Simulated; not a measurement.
Start from a 16-atom supercell of InP in the zinc blende structure (space group F-43m, No. 216) at its relaxed geometry.

```
InP
1.0
    0.00000     5.95953     5.95953
    5.95953     0.00000     5.95953
    5.95953     5.95953     0.00000
P In
8 8
Cartesian
  4.46965   4.46965   4.46965
  7.44942   7.44942   4.46965
  7.44942   4.46965   7.44942
 10.42918   7.44942   7.44942
  4.46965   7.44942   7.44942
  7.44942  10.42918   7.44942
  7.44942   7.44942  10.42918
 10.42918  10.42918  10.42918
  0.00000   0.00000   0.00000
  2.97977   2.97977   0.00000
  2.97977   0.00000   2.97977
  5.95953   2.97977   2.97977
  0.00000   2.97977   2.97977
  2.97977   5.95953   2.97977
  2.97977   2.97977   5.95953
  5.95953   5.95953   5.95953
```

Level of theory: PBE, PAW, 420 eV (spin-orbit coupling left out).

One neutral defect a cell, atoms relaxed at fixed cell.

One change was made to it. Results:

The pressure goes from zero to 2.6 GPa; the largest displacement of a host atom from its site in the perfect cell amounts to 0.14 Å.

What was done to the base?
A. B on a P site, symmetric start
B. H interstitial (started 2.43 Å from the nearest host atom), symmetric start
C. Sb on a P site

C, Sb on a P site. For comparison, the pressure in the other runs: H interstitial (started 2.43 Å from the nearest host atom), symmetric start gives 0.2 GPa; B on a P site, symmetric start gives -2.0 GPa.

The magnetic state is the one reached from the starting moments; the real material's order can differ, and small cells can't hold many antiferromagnetic ones. The cell is small, so the values are those of an ordered compound at a high defect concentration; dilute-limit values will differ. A case with no gap was solved on a k-mesh chosen for an insulator, which is coarse for it. Defects with a symmetric start kept the site's symmetry and may sit on a saddle; the others started slightly shaken. Starting moments died away, wholly or in part, for Sb on a P site; another magnetic solution may exist.
